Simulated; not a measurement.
The reference is SiO$_{2}$ (space group C222_1, No. 20; a = 4.994 Å, b = 8.838 Å, c = 8.330 Å).

Method: PBEsol, scalar-relativistic without spin-orbit coupling.

Before the change:

- Electron mass: 0.55 mₑ (at Γ)

The change: cell and atoms relaxed at a pressure of 0.7 GPa.

### Question
What happens to the mean gap deformation potential ΔEg/Δln V and electron mass?

### Answer
The mean gap deformation potential ΔEg/Δln V comes out as -1.6 eV; the electron mass changes from 0.55 mₑ (at Γ) to 0.54 mₑ (at Γ).

Load acts through the strain it causes; cell and atoms are relaxed under it. Masses are band curvatures over ±0.01 Å⁻¹ around the edge. No phonon test of stability was made. The base started in P2_1 and relaxed to C222_1 at this level.
